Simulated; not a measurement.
## BP: band gap against strain

BP (zinc blende, F-43m, 11.545 Å³/atom at rest) under an equal strain ε in the (111) plane with the normal axis free, as in a coherent film. PBEsol in a plane-wave DFT program (PAW, default set), 420 eV, 13×13×13 Γ-centred mesh, Fermi-Dirac smearing 0.05 eV; ions are relaxed within the symmetry of each cell. Gaps are the smallest over the k-mesh and a band path, without spin-orbit coupling; in all rows the valence edge lies at Γ and the conduction edge at about 1.2 Å⁻¹ from Γ.

Here s stands for strain and Eg for gap.

```
strain (%)  gap (eV)
----------  --------
-2.50              ?
-1.25           1.02
-0.83           1.05
-0.42           1.09
0.00            1.11
```

Problem. Fit Eg against s with a straight line, and predict the withheld value at s = -2.50.

Solution. Means: s -0.62500, Eg 1.068. About the means, the sum of products is 0.064450 and the sum of squares of s is 0.86530; the slope is their ratio. Least squares gives Eg = 1.114 + 0.0745·s. Residuals (row less fit): -0.001, -0.002, 0.007, -0.004; standard error 0.006 (degrees of freedom: 2). Over these rows the gap moves by 7.4 ± 0.7 eV per unit strain. At the withheld row, Eg = 1.114 + 0.0745 × (-2.50) = 0.928 eV. The calculation gives 0.87 eV, 0.058 eV below the prediction (24.2 % of the range of Eg over all five rows, the withheld one included). The row lies outside the fitted rows, so this is an extrapolation. From the scatter of the fitted rows alone, a prediction at this place has a standard error of 0.014 eV, so the miss is 4.1 times that.

One order more, fitted to all 7 runs of the series, follows each within 0.01, so the miss is the next term of a smooth law. Rows are the converged runs of the series near zero and its far end; series whose fitted rows scatter by over a few per cent of the range, as at a crossing or softening among them, aren't shown in this form. Most that stay on the fit to the last digits aren't either.
